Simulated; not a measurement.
rock salt SnTe, (001) cell, strained to NaI (held in plane at the lattice of NaI): strain +1.87 and +1.87 % in plane, -0.12 % along the normal after relaxing.

```xyz
4
Lattice="4.6174 0.0000 0.0000 0.0000 4.6174 0.0000 0.0000 0.0000 6.4023" Properties=species:S:1:pos:R:3 pbc="T T T"
Sn     0.0000     0.0000     0.0000
Te     2.3087     2.3087     0.0000
Sn     2.3087     2.3087     3.2011
Te     0.0000     0.0000     3.2011
```

Values marked by level come from PBE (plane waves to 420 eV, PAW); r2SCAN (plane waves to 500 eV, PAW); PBE with spin-orbit coupling (plane waves to 420 eV, PAW); HSE06 (plane waves to 420 eV, PAW). Geometries and values that name no level are of the first. Values not marked SOC have no spin–orbit coupling. Its k-point mesh 7×7×5, Fermi–Dirac width 0.01 eV. HSE06 ran on meshes of its own (4×4×3); its edges and gaps are taken over the mesh and over extra points off it, mostly where PBE has its edges.

All levels ran on one geometry. The meshes listed are those of the self-consistent runs. The other levels' gaps also count k-points off the mesh, which misses the band edges: on the 7×7×5 mesh alone, PBE's gap would be 0.67 eV.

```tsv
level	mesh	gap (eV)	valence edge over the mean potential (eV)	conduction edge (eV)
PBE	7×7×5	0.13	0.89	1.02
r2SCAN	7×7×5	0.26	0.88	1.15
HSE06	4×4×3	?	?	?
PBE+SOC	7×7×5	under 0.05	–	–
```

Problem. What belongs in the gaps?

Solution. 
- HSE06, gap (eV): 0.39
- HSE06, valence edge over the mean potential (eV): 0.75
- HSE06, conduction edge (eV): 1.14
